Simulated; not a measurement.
BAs (I-4m2), the program with r2SCAN with spin-orbit coupling, rigid bands: Condition of this run: biaxial stress in (001) of -6.4 GPa (compression positive) (the target of the relaxation). band gap 0.86 eV, N_c = 1.15e19 cm⁻³ and N_v = 2.94e18 cm⁻³ at 300 K, conductivity masses along x (a = (0.00, 2.44, 2.36) Å; b = (2.44, 0.00, 2.36) Å; c = (2.44, 2.44, 0.00) Å) of 0.221 mₑ (electrons) and 0.249 mₑ (holes). Take k_BT = 0.02585 eV.

### Question
A film of it is 5 nm thick, with its normal along the direction named. Estimate the confinement energies in an infinite well.

### Answer
ħ²π²/(2m t²) = 0.376 eV·nm²/(m/mₑ × t²) gives 68.1 meV for electrons and 60.4 meV for holes, so the gap would widen to about 0.99 eV. Finite barriers and nonparabolic bands lower this, and with several valleys or bands the heaviest mass along the normal sets the lowest level, not this average.

### Question
Find the intrinsic carrier density and the intrinsic Fermi level.

### Answer
n_i = √(N_c N_v) exp(−E_g/2k_BT) = 5.81e18 × exp(−16.63) = 3.5e11 cm⁻³. The level lies (k_BT/2) ln(N_v/N_c) = -18 meV from mid-gap (positive towards the conduction band). Each 0.1 eV added to the gap lowers n_i by a factor of 6.9.

### Question
What built-in voltage has an abrupt junction with N_A = 1e17 and N_D = 1e18 cm⁻³, all dopants ionised?

### Answer
V_bi = E_g/e − (k_BT/e) ln(N_c N_v/(N_A N_D)) = 0.86 − 0.02585 × 5.82 = 0.71 V. It follows the computed gap one for one.

Rigid, parabolic bands with the computed gap; masses take one relaxation time for all states. Geometry: cell and atoms relaxed with PBEsol.
